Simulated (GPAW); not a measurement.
A short convergence ladder for ZnTe (F-43m, 2 atoms in the cell)

```yaml
crystal:
  lattice:
    - [0.00000, 3.04085, 3.04085]
    - [3.04085, 0.00000, 3.04085]
    - [3.04085, 3.04085, 0.00000]
  atoms:
    - { symbol: Zn, position: [0.00000, 0.00000, 0.00000] }
    - { symbol: Te, position: [0.25000, 0.25000, 0.25000] }
```

Base method: PBE, GPAW PAW datasets PBE (gpaw-data 1.0.1) (plane waves; GPAW 25.7.0).

Base settings: mode = pw; ecut = 800 eV; xc = PBE; kpts = 5 5 5; mesh shift (steps) = 0 0 0; occupations.name = fermi-dirac; occupations.width = 0.05 eV; nbands = -6; convergence.bands = -4; symmetry.symmorphic = false.

Core times come from one kind of shared machine, to one figure; runs under 30 s give none. Runs with equal step counts and equal results did the same work, so the differences between their times are machine noise, and the times show no clear trend with fmax.

**The force threshold of a relaxation**

On ZnTe (R3m, 2 atoms in the cell): one atom moved by 0.15 angstrom.

In this ladder: convergence.density = 1e-05 e/electron; optimizer = LBFGS.

The mesh stays at the base's, so the ladder's end is converged at best in this setting alone.

Only quantities that move along the ladder and can be compared are tabulated.

| fmax | free energy less the last step's (meV/atom) | largest force left (eV/Å) | relaxation steps | core time / last (rough) |
|---|---|---|---|---|
| 0.2 eV/Å | 1.01 | 0.1519 | 2 | 0.6 |
| 0.1 eV/Å | 0.04 | 0.0310 | 3 | 0.6 |
| 0.05 eV/Å | 0.04 | 0.0310 | 3 | 0.4 |
| 0.03 eV/Å | 0.00 | 0.0008 | 4 | 0.6 |
| 0.02 eV/Å | 0.00 | 0.0008 | 4 | 0.7 |
| 0.005 eV/Å | 0.00 | 0.0008 | 4 | 0.6 |
| 0.001 eV/Å | 0.00 | 0.0008 | 4 | 1 |

Coarsest fmax that holds the free energy within 0.1 meV/atom of the last step, with all finer ones: 0.1 eV/Å; the step before is off by 1.0 meV/atom.

Coarsest fmax that holds the largest force left within 0.02 eV/Å of the last step, with all finer ones: 0.03 eV/Å; the step before is off by 0.030 eV/Å.

On the base run: the starting cell has typed, rounded lattice constants, without a prior relaxation at this level. Its lattice was rescaled by up to half a per cent.
